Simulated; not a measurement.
Take Sn in the diamond structure (space group Fd-3m, No. 227; relaxed with 0.1 eV smearing) as the base.

```xyz
2
Lattice="0.0000 3.3281 3.3281 3.3281 0.0000 3.3281 3.3281 3.3281 0.0000" Properties=species:S:1:pos:R:3 pbc="T T T"
Sn     0.0000     0.0000     0.0000
Sn     1.6640     1.6640     1.6640
```

Cartesian axes are those of the cell as printed.

Method: PBE (PAW; 420 eV plane waves; no SOC).

Strains are applied to the cell and any free atomic positions relax.

One change was made to it. Results:

```tsv
quantity	base	after
energy relative to the base (free energy F)	0 meV/atom	+1.4 meV/atom
shortest interatomic distance	2.882 Å	2.868 Å
band gap	zero	zero
```

Task: What was done to the base?
A) uniaxial strain ε_zz = −2.50 %
B) uniaxial strain ε_zz = +2.50 %
C) uniaxial strain ε_zz = −1.50 %
D) uniaxial strain ε_zz = +1.00 %
E) uniaxial strain ε_zz = +0.50 %

Result: C, uniaxial strain ε_zz = −1.50 %. For comparison, the shortest interatomic distance in the other runs: uniaxial strain ε_zz = −2.50 % gives 2.858 Å; uniaxial strain ε_zz = +1.00 % gives 2.892 Å; uniaxial strain ε_zz = +2.50 % gives 2.906 Å; uniaxial strain ε_zz = +0.50 % gives 2.887 Å.

Whether these cells are dynamically stable was not tested.
